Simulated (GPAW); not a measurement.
A self-consistent single point of GaN (rocksalt, a high-pressure phase; Fm-3m, 2 atoms in the cell) with GPAW.

Computed with LDA (Perdew-Wang 92), GPAW PAW datasets LDA (gpaw-data 1.0.1) (plane waves; GPAW 25.7.0).

```xyz
2
Lattice="0.0000 2.1352 2.1352 2.1352 0.0000 2.1352 2.1352 2.1352 0.0000" Properties=species:S:1:pos:R:3 pbc="T T T"
Ga     0.0000     0.0000     0.0000
N      2.1352     2.1352     2.1352
```

Reference input (self-consistent single point, DFT PBEsol, plane waves, GPAW PAW datasets PBEsol (made by gpaw-setup)): mode = pw; ecut = 900 eV; xc = PBEsol; kpts = 9 9 9; mesh shift (steps) = 0 0 0; occupations.name = fermi-dirac; occupations.width = 0.05 eV; nbands = -4; convergence.density = 1e-05 e/electron; convergence.bands = -2; symmetry.symmorphic = false; symmetry.tolerance = 0.0005. This run's input differs from it in these lines:

```diff
@@ -13,3 +13,3 @@
 calc = GPAW(mode=PW(900),
-            xc='PBEsol',
+            xc='LDA',
             kpts=(9, 9, 9),
```

Its files differ too (potentials: GPAW PAW datasets LDA (gpaw-data 1.0.1)).

The program printed (abridged):

```
     iter     time        total  log10-change:
                         energy   eigst   dens
iter:   1 --:--:--   -14.756190   +0.47
iter:   2 --:--:--   -14.338962   -0.17  -0.59
iter:   3 --:--:--   -13.219659   -0.33  -0.64
iter:   4 --:--:--   -13.217567   -1.08  -1.06
iter:   5 --:--:--   -13.173518   -1.68  -1.25
iter:   6 --:--:--   -13.167537   -2.90  -1.86
iter:   7 --:--:--   -13.168251   -3.82  -2.36
iter:   8 --:--:--   -13.166959c  -3.62  -2.05
iter:   9 --:--:--   -13.166972c  -4.75  -3.70
iter:  10 --:--:--   -13.166970c  -5.43  -3.40
iter:  11 --:--:--   -13.166961c  -5.48  -3.45
iter:  12 --:--:--   -13.166961c  -6.64  -4.24
iter:  13 --:--:--   -13.166961c  -1.80  -4.91
iter:  14 --:--:--   -13.166961c  -4.40  -4.63
iter:  15 --:--:--   -13.166961c  -6.79  -4.67
iter:  16 --:--:--   -13.166961c  -8.60c -4.99
iter:  17 --:--:--   -13.166961c  -9.30c -5.02c
Converged after 17 iterations.

Dipole moment: (0.000000, 0.000000, 0.000000) |e|*Ang

Energy contributions relative to reference atoms: (reference = -54278.930546)

Kinetic:        +20.702946
Potential:      -16.943003
External:        +0.000000
XC:             -17.087030
Entropy (-ST):   -0.000213
Local:           +0.160233
SIC:             +0.000000
--------------------------
Free energy:    -13.167067
Extrapolated:   -13.166961

Showing only first 2 kpts
 Kpt  Band  Eigenvalues  Occupancy
  0     2      8.09559    2.00000
  0     3      8.09559    2.00000
  0     4     10.48583    0.00000
  0     5     23.63165    0.00000

  1     2      7.77971    2.00000
  1     3      7.77972    2.00000
  1     4     12.02788    0.00000
  1     5     20.35491    0.00000

Fermi level: 8.76278

Gap: 0.456 eV
Transition (v -> c):
   [... lines left out ...]
Direct/indirect transitions are different
Direct gap: 2.390 eV
Transition at: (s=0, k=0, n=3, [0.00, 0.00, 0.00])
Energy (eV): -13.166961

Forces in eV/Ang:
  0 Ga   -0.00000   -0.00000   -0.00000
  1 N     0.00000    0.00000   -0.00000

Stress tensor:
     0.066450     0.000000    -0.000000
     0.000000     0.066450     0.000000
    -0.000000     0.000000     0.066450
Stress (GPa, Voigt): [10.6464 10.6464 10.6464  0.     -0.      0.    ]
```

The run converged in 17 iterations. GPAW prints stress with tension positive. Against the reference run the gap on the mesh goes from 0.589 to 0.456 eV.

Both runs keep gallium's 3d electrons in the frozen core (3 valence electrons for Ga), which affects the gap and the stress.

The starting cell comes from a database of computed structures (which also holds hypothetical and non-ambient phases and stackings), without a prior relaxation at this level.
